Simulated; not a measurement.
Consider the energy of configuration A over configuration B. The value is E(A) − E(B).

Cell A: a supercell of 96 sites of HfO2 (P2₁/c) with F on an O site (4 Hf at 2.24–2.49 Å); an odd number of electrons; spin state with PBE: no moments, k-point mesh 2×2×2.
```yaml
crystal:
  lattice:
    - [10.32221, 0.00000, -0.01022]
    - [0.00000, 10.42374, 0.00000]
    - [-1.78579, 0.00000, 10.55442]
  atoms:
    - { symbol: Hf, position: [0.35992, 0.27241, 0.14528] }
    - { symbol: Hf, position: [0.13859, 0.22802, 0.35399] }
    - { symbol: Hf, position: [0.13819, 0.02092, 0.10440] }
    - { symbol: Hf, position: [0.36168, 0.47850, 0.39627] }
    - { symbol: O, position: [0.27654, 0.12876, 0.01198] }
    - { symbol: O, position: [0.22365, 0.37128, 0.48890] }
    - { symbol: O, position: [0.22433, 0.37876, 0.23874] }
    - { symbol: O, position: [0.27607, 0.12088, 0.26144] }
    - { symbol: O, position: [0.46673, 0.33478, 0.32597] }
    - { symbol: O, position: [0.03413, 0.16489, 0.17357] }
    - { symbol: O, position: [0.03369, 0.08588, 0.42464] }
    - { symbol: O, position: [0.46679, 0.41387, 0.07610] }
    - { symbol: Hf, position: [0.36191, 0.27114, 0.64576] }
    - { symbol: Hf, position: [0.14179, 0.22766, 0.85699] }
    - { symbol: Hf, position: [0.13933, 0.02061, 0.60399] }
    - { symbol: Hf, position: [0.36246, 0.47897, 0.89626] }
    - { symbol: O, position: [0.27623, 0.12855, 0.51130] }
    - { symbol: O, position: [0.22473, 0.37144, 0.98937] }
    - { symbol: O, position: [0.22299, 0.37826, 0.73841] }
    - { symbol: O, position: [0.27735, 0.12120, 0.76175] }
    - { symbol: O, position: [0.46624, 0.33557, 0.82566] }
    - { symbol: O, position: [0.03649, 0.16371, 0.67677] }
    - { symbol: O, position: [0.03515, 0.08432, 0.92387] }
    - { symbol: O, position: [0.46631, 0.41551, 0.57678] }
    - { symbol: Hf, position: [0.36286, 0.77079, 0.14571] }
    - { symbol: Hf, position: [0.14040, 0.72990, 0.35347] }
    - { symbol: Hf, position: [0.13794, 0.52177, 0.10433] }
    - { symbol: Hf, position: [0.36142, 0.97773, 0.39562] }
    - { symbol: O, position: [0.27587, 0.62835, 0.01157] }
    - { symbol: O, position: [0.22365, 0.87167, 0.48901] }
    - { symbol: O, position: [0.22466, 0.87806, 0.23879] }
    - { symbol: O, position: [0.27677, 0.62110, 0.26186] }
    - { symbol: O, position: [0.46617, 0.83418, 0.32651] }
    - { symbol: O, position: [0.03460, 0.66522, 0.17423] }
    - { symbol: O, position: [0.03543, 0.58419, 0.42176] }
    - { symbol: O, position: [0.46731, 0.91390, 0.07603] }
    - { symbol: Hf, position: [0.35948, 0.77300, 0.64636] }
    - { symbol: Hf, position: [0.13797, 0.72833, 0.85458] }
    - { symbol: Hf, position: [0.13760, 0.52043, 0.60516] }
    - { symbol: Hf, position: [0.36236, 0.97841, 0.89632] }
    - { symbol: O, position: [0.27425, 0.62855, 0.51243] }
    - { symbol: O, position: [0.22469, 0.87101, 0.98885] }
    - { symbol: O, position: [0.22298, 0.87857, 0.73882] }
    - { symbol: O, position: [0.27463, 0.62072, 0.76126] }
    - { symbol: O, position: [0.46510, 0.83530, 0.82666] }
    - { symbol: O, position: [0.03277, 0.66375, 0.67282] }
    - { symbol: O, position: [0.03368, 0.58482, 0.92362] }
    - { symbol: O, position: [0.46583, 0.91537, 0.57675] }
    - { symbol: Hf, position: [0.86242, 0.27131, 0.14504] }
    - { symbol: Hf, position: [0.63272, 0.22190, 0.34530] }
    - { symbol: Hf, position: [0.63979, 0.01917, 0.10228] }
    - { symbol: Hf, position: [0.86857, 0.48320, 0.39198] }
    - { symbol: O, position: [0.77635, 0.12889, 0.01038] }
    - { symbol: F, position: [0.71347, 0.37526, 0.48276] }
    - { symbol: O, position: [0.72472, 0.37820, 0.24058] }
    - { symbol: O, position: [0.77559, 0.11918, 0.25917] }
    - { symbol: O, position: [0.96688, 0.33542, 0.32536] }
    - { symbol: O, position: [0.53231, 0.16239, 0.17238] }
    - { symbol: O, position: [0.53384, 0.08231, 0.42196] }
    - { symbol: O, position: [0.96549, 0.41593, 0.07653] }
    - { symbol: Hf, position: [0.86894, 0.26648, 0.65353] }
    - { symbol: Hf, position: [0.63762, 0.22862, 0.85336] }
    - { symbol: Hf, position: [0.63797, 0.02178, 0.60348] }
    - { symbol: Hf, position: [0.86167, 0.47928, 0.89576] }
    - { symbol: O, position: [0.77326, 0.13743, 0.50968] }
    - { symbol: O, position: [0.72389, 0.37150, 0.98720] }
    - { symbol: O, position: [0.72616, 0.37965, 0.73334] }
    - { symbol: O, position: [0.77692, 0.12100, 0.76138] }
    - { symbol: O, position: [0.96804, 0.33380, 0.82927] }
    - { symbol: O, position: [0.53460, 0.16568, 0.67265] }
    - { symbol: O, position: [0.53444, 0.08515, 0.92320] }
    - { symbol: O, position: [0.95781, 0.41411, 0.57287] }
    - { symbol: Hf, position: [0.86279, 0.77127, 0.14621] }
    - { symbol: Hf, position: [0.63804, 0.72857, 0.35442] }
    - { symbol: Hf, position: [0.63846, 0.52070, 0.10430] }
    - { symbol: Hf, position: [0.86307, 0.97802, 0.39575] }
    - { symbol: O, position: [0.77602, 0.62900, 0.01210] }
    - { symbol: O, position: [0.72484, 0.87195, 0.48866] }
    - { symbol: O, position: [0.72488, 0.87762, 0.23853] }
    - { symbol: O, position: [0.77694, 0.62219, 0.26151] }
    - { symbol: O, position: [0.96718, 0.83511, 0.32707] }
    - { symbol: O, position: [0.53457, 0.66367, 0.17474] }
    - { symbol: O, position: [0.53345, 0.58564, 0.42608] }
    - { symbol: O, position: [0.96640, 0.91493, 0.07647] }
    - { symbol: Hf, position: [0.86171, 0.77167, 0.64609] }
    - { symbol: Hf, position: [0.63814, 0.73041, 0.85653] }
    - { symbol: Hf, position: [0.63307, 0.52875, 0.60901] }
    - { symbol: Hf, position: [0.86312, 0.97858, 0.89593] }
    - { symbol: O, position: [0.77450, 0.62557, 0.51231] }
    - { symbol: O, position: [0.72481, 0.87180, 0.98897] }
    - { symbol: O, position: [0.72372, 0.87946, 0.73876] }
    - { symbol: O, position: [0.77413, 0.62324, 0.76298] }
    - { symbol: O, position: [0.96583, 0.83431, 0.82607] }
    - { symbol: O, position: [0.53162, 0.66706, 0.67618] }
    - { symbol: O, position: [0.53405, 0.58541, 0.92423] }
    - { symbol: O, position: [0.96548, 0.91644, 0.57697] }
```

Cell B: a supercell of 96 sites of HfO2 (P2₁/c) with F on an O site (3 Hf at 2.18–2.30 Å); an odd number of electrons; spin state with PBE: no moments, k-point mesh 2×2×2.
```xyz
96
Lattice="10.3222 0.0000 -0.0102 0.0000 10.4237 0.0000 -1.7858 0.0000 10.5544" Properties=species:S:1:pos:R:3 pbc="T T T"
Hf     3.4704     2.8246     1.5395
Hf     0.7994     2.3747     3.7394
Hf     1.2326     0.2212     1.0977
Hf     2.9984     5.0387     4.1006
O      2.8198     1.3431     0.1190
O      1.5547     3.8553     5.1793
O      1.8841     3.9605     2.5114
O      2.3795     1.2659     2.7636
O      4.2130     3.5018     3.4760
O      0.0465     1.7252     1.8370
O     -0.4074     0.8793     4.4607
O      4.6702     4.3194     0.8030
Hf     2.4975     2.7256     6.8708
Hf    -0.1243     2.3882     9.0275
Hf     0.3288     0.2037     6.3634
Hf     2.1308     4.9898     9.4572
O      1.9258     1.3071     5.3974
O      0.5390     3.8722    10.4356
O      0.9743     3.9434     7.7983
O      1.4961     1.2707     8.0326
O      3.3341     3.5128     8.6797
O     -0.8435     1.7218     7.1095
O     -1.3104     0.8871     9.7537
F      3.8294     4.3144     6.1235
Hf     3.4756     8.0470     1.5252
Hf     0.7779     7.6015     3.7298
Hf     1.2261     5.4388     1.0771
Hf     3.0299    10.1888     4.1730
O      2.8210     6.5586     0.1119
O      1.4417     9.0600     5.1550
O      1.8887     9.1573     2.5128
O      2.3794     6.4808     2.7361
O      4.2229     8.6910     3.4370
O      0.0374     6.9375     1.8266
O     -0.3800     6.0763     4.4647
O      4.6781     9.5387     0.7963
Hf     2.5875     8.0289     6.8133
Hf    -0.0982     7.5975     9.0087
Hf     0.3481     5.4400     6.3765
Hf     2.1393    10.1906     9.4608
O      1.9721     6.5237     5.3897
O      0.5478     9.0845    10.4308
O      1.0013     9.1639     7.7929
O      1.4894     6.4713     8.0310
O      3.3358     8.6976     8.7154
O     -0.8428     6.9434     7.1009
O     -1.3025     6.0972     9.7368
O      3.7821     9.5299     6.0798
Hf     8.6365     2.8233     1.5297
Hf     5.9463     2.3887     3.7341
Hf     6.4003     0.2322     1.0911
Hf     8.2047     4.9777     4.1593
O      7.9838     1.3436     0.1107
O      6.5963     3.8855     5.1563
O      7.0566     3.9417     2.5142
O      7.5381     1.2670     2.7468
O      9.4057     3.4890     3.4362
O      5.1958     1.7273     1.8345
O      4.7534     0.8776     4.4599
O      9.8269     4.3281     0.7919
Hf     7.7463     2.8260     6.8084
Hf     5.0585     2.3934     9.0010
Hf     5.5026     0.2242     6.3637
Hf     7.2906     4.9869     9.4529
O      7.0895     1.3485     5.3854
O      5.6981     3.8701    10.4256
O      6.1489     3.9725     7.7815
O      6.6333     1.2727     8.0221
O      8.4795     3.4830     8.7167
O      4.2982     1.7477     7.0777
O      3.8537     0.9013     9.7377
O      8.9513     4.3220     6.0703
Hf     8.6283     8.0415     1.5287
Hf     5.9446     7.5900     3.7281
Hf     6.3982     5.4299     1.0944
Hf     8.1756    10.2056     4.1566
O      7.9824     6.5546     0.1100
O      6.5983     9.0839     5.1475
O      7.0404     9.1602     2.5100
O      7.5374     6.4727     2.7540
O      9.3786     8.6971     3.4386
O      5.1896     6.9189     1.8397
O      4.7562     6.0763     4.5085
O      9.8260     9.5408     0.7982
Hf     7.7578     8.0709     6.8167
Hf     5.0548     7.5943     9.0141
Hf     5.6353     5.5028     6.3866
Hf     7.2860    10.2046     9.4495
O      7.1342     6.5673     5.3910
O      5.7012     9.0842    10.4272
O      6.1537     9.1645     7.7896
O      6.6720     6.4954     8.0273
O      8.5023     8.7173     8.7101
O      4.3127     6.8940     7.1119
O      3.8552     6.1017     9.7539
O      8.9350     9.5499     6.0630
```

Plane-wave PAW calculations with the program, its default PAW set, cutoff 420 eV, 500 eV for r2SCAN. The structures are at rest with PBE, within the held lattices; other levels are single points on them. Neutral cells; Fermi-Dirac smearing of at most 0.05 eV in the solids, energies taken to zero width. The lattices are those relaxed with PBE, so at other levels the solids can be strained, which adds to the spread. Larger cells are relaxed from a start prepared with the learned potential CHGNet till forces fall under 0.03 eV/Å, which some starts already meet. A dispersion term (D3(BJ), or D4 for r2SCAN) was computed beside these levels and is taken off wherever the name lacks it. No zero-point or thermal terms. Cells are local rest points, mostly with their start's symmetry. The runs are scalar-relativistic, without spin-orbit coupling. No correction for cell size. Both cells hold an odd electron in partly filled levels and were started without moments; a spin-polarised start wasn't tried.

Task: What is the computed value (r2SCAN)?

Result: 0.45 eV for A less B, so B lies lower.

Task: What do the other levels give, and how wide is the spread?

Result: 
```json
[
 {"Method": "PBE", "value (eV)": "0.46", "less r2SCAN": "0.01"}
]
```

The levels shown span only 0.01 eV, too little to tell them apart.
